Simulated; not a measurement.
Consider ZnS in the zinc blende structure (space group F-43m, No. 216; a = 5.389 Å).

The other end (x = 1) is ZnSe in the zinc blende structure (space group F-43m, No. 216): 22.73 Å³/atom, gap 1.87 eV.

Level of theory: r2SCAN (PAW; 500 eV plane waves; no spin-orbit coupling).

For the base:

| Quantity | Result |
|---|---|
| Shortest interatomic distance | 2.334 Å |
| Gap character | direct at Γ |
| Electron mass | 0.19 mₑ (at Γ) |

Modification: a fraction x = 0.75 of the S sites is given to Se, ordered in a cell of 8 atoms (starting symmetry P-43m) and fully relaxed.

Starting cell:

```yaml
crystal:
  lattice:
    - [-5.59892, 0.00000, 0.00000]
    - [0.00000, -5.59892, 0.00000]
    - [0.00000, 0.00000, 5.59892]
  atoms:
    - { symbol: Se, position: [0.25000, 0.25000, 0.75000] }
    - { symbol: Se, position: [0.75000, 0.25000, 0.25000] }
    - { symbol: Se, position: [0.25000, 0.75000, 0.25000] }
    - { symbol: S, position: [0.75000, 0.75000, 0.75000] }
    - { symbol: Zn, position: [0.00000, 0.00000, 0.00000] }
    - { symbol: Zn, position: [0.50000, 0.00000, 0.50000] }
    - { symbol: Zn, position: [0.00000, 0.50000, 0.50000] }
    - { symbol: Zn, position: [0.50000, 0.50000, 0.00000] }
```

Question: Estimate the effect on the deviation of the volume from the linear.

Answer: The deviation of the volume from the linear (Vegard-type) interpolation is -0.2 %.

Question: How does this affect the shortest interatomic distance?

Answer: The shortest interatomic distance grows by 0.026 Å to 2.360 Å.

Question: How does this affect the gap character?

Answer: The gap character (in this cell's own zone, which can be folded) stays direct at Γ.

Question: What happens to the electron mass?

Answer: The electron mass goes from 0.19 mₑ (at Γ) to 0.14 mₑ (at Γ).

Each cell is one ordered arrangement of few atoms, which overstates ordering effects compared with a random alloy. Effective masses come from finite differences of ±0.01 Å⁻¹. Stability against distortions was not tested. Labels are those of the standard path for the cell's own space group.
